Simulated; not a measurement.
```
CELL_PARAMETERS angstrom
      5.12629    -0.00001    -0.00616
      5.12624     7.24943    -0.06524
     -0.24766     0.68007    27.00121
ATOMIC_POSITIONS crystal
  B  0.40313 0.97518 0.07479
  B  0.90745 0.97342 0.07472
  B  0.40461 0.47529 0.07701
  B  0.90749 0.47477 0.07772
  B  0.92040 0.21027 0.03807
  B  0.39026 0.22686 0.03304
  B  0.93171 0.70241 0.03715
  B  0.41689 0.71158 0.02797
  B  0.91633 0.96989 0.17170
  B  0.41532 0.97026 0.17193
  B  0.91548 0.47034 0.17217
  B  0.41532 0.47050 0.17221
  B  0.41126 0.22170 0.12488
  B  0.91310 0.22089 0.12533
  B  0.40861 0.72402 0.12379
  B  0.91093 0.72272 0.12507
  B  0.42673 0.96420 0.26695
  B  0.92692 0.96410 0.26686
  B  0.42675 0.46423 0.26710
  B  0.92680 0.46419 0.26703
  B  0.92156 0.21691 0.21962
  B  0.42125 0.21712 0.21957
  B  0.92144 0.71708 0.21954
  B  0.42105 0.71726 0.21932
  B  0.93822 0.95793 0.36176
  B  0.43790 0.95816 0.36183
  B  0.93808 0.45812 0.36190
  B  0.43779 0.45826 0.36213
  B  0.43234 0.21121 0.31439
  B  0.93241 0.21114 0.31442
  B  0.43224 0.71124 0.31441
  B  0.93245 0.71116 0.31452
  B  0.45009 0.95082 0.45654
  B  0.95180 0.95002 0.45605
  B  0.44783 0.45294 0.45768
  B  0.94978 0.45180 0.45631
  B  0.94325 0.20539 0.40925
  B  0.44309 0.20557 0.40922
  B  0.94419 0.70491 0.40969
  B  0.44315 0.70525 0.40949
  B  0.97893 0.92870 0.54325
  B  0.45053 0.94486 0.54845
  B  0.99225 0.41968 0.54400
  B  0.47930 0.42778 0.55374
  B  0.45448 0.19858 0.50442
  B  0.95745 0.19795 0.50372
  B  0.45395 0.69771 0.50665
  B  0.95817 0.69615 0.50661
  N  0.75309 0.12043 0.03084
  N  0.25935 0.11412 0.03170
  N  0.78726 0.60037 0.03018
  N  0.27335 0.60452 0.03140
  N  0.77574 0.35488 0.07729
  N  0.27570 0.35416 0.07839
  N  0.77761 0.85276 0.07514
  N  0.28051 0.85080 0.07437
  N  0.28677 0.09653 0.12487
  N  0.78707 0.09657 0.12407
  N  0.28429 0.59912 0.12501
  N  0.78322 0.59954 0.12474
  N  0.29089 0.34508 0.17224
  N  0.79066 0.34511 0.17214
  N  0.29029 0.84548 0.17162
  N  0.79043 0.84546 0.17189
  N  0.79633 0.09209 0.21938
  N  0.29636 0.09205 0.21960
  N  0.79612 0.59225 0.21955
  N  0.29625 0.59223 0.21966
  N  0.80173 0.33921 0.26702
  N  0.30180 0.33922 0.26702
  N  0.80183 0.83916 0.26696
  N  0.30179 0.83918 0.26684
  N  0.30740 0.08616 0.31440
  N  0.80738 0.08615 0.31436
  N  0.30732 0.58625 0.31460
  N  0.80730 0.58624 0.31449
  N  0.31291 0.33326 0.36181
  N  0.81279 0.33327 0.36190
  N  0.31299 0.83309 0.36179
  N  0.81304 0.83310 0.36201
  N  0.81846 0.08015 0.40927
  N  0.31863 0.08014 0.40919
  N  0.81823 0.58049 0.40952
  N  0.31819 0.58049 0.40982
  N  0.82217 0.32859 0.45669
  N  0.32317 0.32823 0.45642
  N  0.82609 0.82556 0.45728
  N  0.32557 0.82564 0.45659
  N  0.32545 0.07740 0.50303
  N  0.82573 0.07801 0.50410
  N  0.33126 0.57353 0.50714
  N  0.82820 0.57554 0.50627
  N  0.33434 0.32174 0.55003
  N  0.84868 0.31740 0.55126
  N  0.31978 0.83184 0.54978
  N  0.81404 0.83758 0.55040
  Pt 0.69681 0.13505 0.65671
  Pt 0.95828 0.46268 0.66196
  Pt 0.32255 0.80839 0.66418
  Pt 0.41048 0.49860 0.63348
  Pt 0.82235 0.80299 0.62770
  Pt 0.15999 0.14258 0.61528
  Pt 0.47554 0.69934 0.75929
  Pt 0.85641 0.02606 0.76016
  Pt 0.19209 0.37173 0.76847
  Pt 0.32745 0.07276 0.71217
  Pt 0.68984 0.35954 0.72674
  Pt 0.93644 0.71701 0.72094
  Pt 0.23088 0.37672 0.87015
  Pt 0.57574 0.66981 0.85598
  Pt 0.81397 0.02299 0.86017
  Pt 0.06097 0.68594 0.81965
  Pt 0.36414 0.00418 0.81121
  Pt 0.76509 0.33012 0.82473
  Pt 0.73175 0.10008 0.95337
  Pt 0.08494 0.43409 0.96640
  Pt 0.31694 0.79401 0.94890
  Pt 0.61967 0.42933 0.92501
  Pt 0.85146 0.76593 0.92250
  Pt 0.23199 0.09906 0.90946
```

The first 96 atoms are the substrate (BN-zb), the rest the film (Pt).

The numbers are results of PBE (plane waves to 420 eV, PAW), not measurements. Scalar-relativistic, without spin–orbit coupling; the runs are not spin-polarised; PBE gaps are too small against experiment. Its k-point mesh 6×4×1, Fermi–Dirac width 0.05 eV.

**Question.** Describe the bonding at the interfaces and give the barriers.

**Answer.** A periodic stack without vacuum, fcc Pt (1 1 0) on zinc-blende BN (1 1 0) (film strained to the substrate, started from cuts of the bulks and a machine-learned relaxation; slabs B48N48 and Pt24, which can lie off the formulas): substrate slab B48N48, film Pt24, surface cells [[0, -2], [2, -2]] and [[1, -1], [2, 1]], film strained by +5.4 and +5.4 %, outermost planes BN/BN and Pt/Pt as cut, which need not be the usual terminations and can put a slab off its formula.
```
Property                                                                                   Value
-------------------------------------------------------------------------------  ---------------
interface area                                                                           37.2 Å²
period                                                                                   27.01 Å
heights between the nearest atoms of the two slabs at the two interfaces         1.66 and 1.66 Å
B–Pt contacts across the interfaces within 1.22 times the sum of covalent radii   6, mean 2.40 Å
N–Pt contacts across the interfaces within 1.22 times the sum of covalent radii   4, mean 2.17 Å
hole barrier (PBE)                                                                       1.53 eV
electron barrier (PBE)                                                                   2.93 eV
```
